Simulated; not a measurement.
The parent structure is Cs$_{2}$AgBiBr$_{6}$ (space group Fm-3m, No. 225; a = 11.4769 Å).

(Cell as relaxed with PBE.)

Levels (PAW, earlier PAW set): PBE (420 eV, scalar-relativistic without spin-orbit coupling); r2SCAN (500 eV, scalar-relativistic without spin-orbit coupling).

Each level relaxes its own structure.

| quantity | PBE | r2SCAN |
|---|---|---|
| volume per atom | 37.79 Å³ | [?] |
| lattice parameter a | 21.688 bohr | [?] |
| band gap | 1.33 eV | [?] |
| gap character | indirect, X → L | [?] |
| electron mass | 0.35 mₑ along k, 0.26 mₑ across | [?] |
| hole mass | 0.21 mₑ along k, 0.82 mₑ across | [?] |

Problem. Predict the r2SCAN column.

Solution. 
- volume per atom, r2SCAN: 36.49 Å³
- lattice parameter a, r2SCAN: 21.437 bohr
- band gap, r2SCAN: 1.67 eV
- gap character, r2SCAN: indirect, X → L
- electron mass, r2SCAN: 0.36 mₑ along k, 0.27 mₑ across
- hole mass, r2SCAN: 0.20 mₑ along k, 0.76 mₑ across

PBE's volume per atom lies 1.30 Å³ above r2SCAN's (3.6 %); PBE's lattice parameter a lies 0.251 bohr above r2SCAN's (1.2 %); PBE's band gap lies 0.345 eV below r2SCAN's; the two agree on the gap character. Neither level is exact; r2SCAN is the comparison here, not a measurement.

Spin-orbit coupling, missing from the scalar runs, can matter with Bi. Effective masses come from finite differences of ±0.01 Å⁻¹. Along k means along the line from Γ to the band edge. No phonon test of stability was made.
